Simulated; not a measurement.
The reference is Nb in the bcc (W type) structure (space group Im-3m, No. 229; a = 3.303 Å).

The other end (x = 1) is Y in the bcc (W type) structure (space group Im-3m, No. 229; the high-temperature phase of Y, which is hcp at ambient conditions): 33.62 Å³/atom, gap zero; this end may not be an ambient phase.

Level of theory: r2SCAN (plane waves to 500 eV, PAW, no spin-orbit coupling).

Before the change:

| Property | Result |
|---|---|
| Shortest interatomic distance | 2.860 Å |
| Band gap | zero |

One thing is altered: a fraction x = 0.75 of the Nb sites is given to Y, ordered in a cell of 4 atoms (starting symmetry P2/m) and fully relaxed.

Starting cell:

```
CELL_PARAMETERS angstrom
     -1.95126     1.95126     1.95126
      3.90252     3.90252     0.00000
     -1.95126     1.95126    -5.85377
ATOMIC_POSITIONS crystal
  Y  0.00000 0.00000 0.00000
  Y  0.50000 0.00000 0.50000
  Nb 0.25000 0.50000 0.75000
  Y  0.75000 0.50000 0.25000
```

Task: How does this affect the shortest interatomic distance?

Result: The shortest interatomic distance rises by 0.294 Å, from 2.860 Å to 3.154 Å.

Task: What does the calculation give for the mixing energy after the change?

Result: The mixing energy amounts to +0.24 eV/atom (to 0.01 eV only: unlike meshes or grids) (against bcc Nb and bcc Y, not hcp Y).

Task: What does the calculation give for the band gap after the change?

Result: The band gap stays zero.

These are small ordered cells, not random alloys; other orderings at the same x differ. No phonon test of stability was made. All final runs are without spin polarisation. Y has a high density of states at the Fermi level and may be magnetic at this level. Under x(Y) = 0.75, 4 atoms, P2/m the cell changed shape so far that it is another structure.

The program is a code for electronic structure.
